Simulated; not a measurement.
A structure of ZnS 3C slid on a glide plane off equilibrium:

```yaml
crystal:
  lattice:
    - [3.84920, 0.00000, 0.00000]
    - [-1.92460, 3.33351, 0.00000]
    - [0.00000, 1.11117, 18.85718]
  atoms:
    - { symbol: Zn, position: [0.00000, 0.00000, 0.00000] }
    - { symbol: S, position: [0.97917, 0.95833, 0.12500] }
    - { symbol: Zn, position: [0.30556, 0.61111, 0.16667] }
    - { symbol: S, position: [0.28472, 0.56944, 0.29167] }
    - { symbol: Zn, position: [0.61111, 0.22222, 0.33333] }
    - { symbol: S, position: [0.59028, 0.18056, 0.45833] }
    - { symbol: Zn, position: [0.91667, 0.83333, 0.50000] }
    - { symbol: S, position: [0.89583, 0.79167, 0.62500] }
    - { symbol: Zn, position: [0.22222, 0.44444, 0.66667] }
    - { symbol: S, position: [0.20139, 0.40278, 0.79167] }
    - { symbol: Zn, position: [0.52778, 0.05556, 0.83333] }
    - { symbol: S, position: [0.50694, 0.01389, 0.95833] }
```

Computed with PBE (plane waves to 420 eV, PAW). No spin–orbit coupling. Its k-point mesh 9×9×2, Fermi–Dirac width 0.01 eV.

What forces act on the atoms (eV/Å, in the order given)?


| atom | Fx | Fy | Fz |
|---|---|---|---|
| Zn1 | 0.000 | -0.002 | 1.824 |
| S2 | 0.000 | -0.039 | 0.119 |
| Zn3 | 0.000 | 0.042 | 0.027 |
| S4 | 0.000 | -0.008 | -0.006 |
| Zn5 | 0.000 | 0.001 | 0.006 |
| S6 | 0.000 | -0.001 | -0.006 |
| Zn7 | 0.000 | 0.000 | 0.006 |
| S8 | 0.000 | -0.002 | -0.006 |
| Zn9 | 0.000 | -0.006 | 0.006 |
| S10 | 0.000 | -0.032 | -0.009 |
| Zn11 | 0.000 | 0.020 | 0.006 |
| S12 | 0.000 | 0.027 | -1.968 |
